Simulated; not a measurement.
The parent structure is CdS in the wurtzite structure (space group P6_3mc, No. 186; a = 4.196 Å, c = 6.830 Å). Axes: x lies along a and z along c of the hexagonal cell.

The values are results of PBE, no SOC, not measurements.

One thing is altered: a pure shear with ε_xz = ε_zx = -0.0353; the atoms relax in the strained cell.

Problem. Predict the stress tensor and what it implies for the stiffness.

Solution. Stress of the strained cell less that of the base (GPa, compression positive):
```
  -0.12    0.00    1.06
   0.00    0.02    0.00
   1.06    0.00   -0.01
```

Then −Δσ/γ with γ = 2ε = -0.0706 gives secant stiffness values (nonlinear terms included at this strain): C55 ≈ 15 GPa.

As a check, the harmonic strain energy −½ V₀ Δσ:ε is 6.1 meV/atom; the computed energy rise is 6.1 meV/atom.

Whether these cells are dynamically stable was not tested.
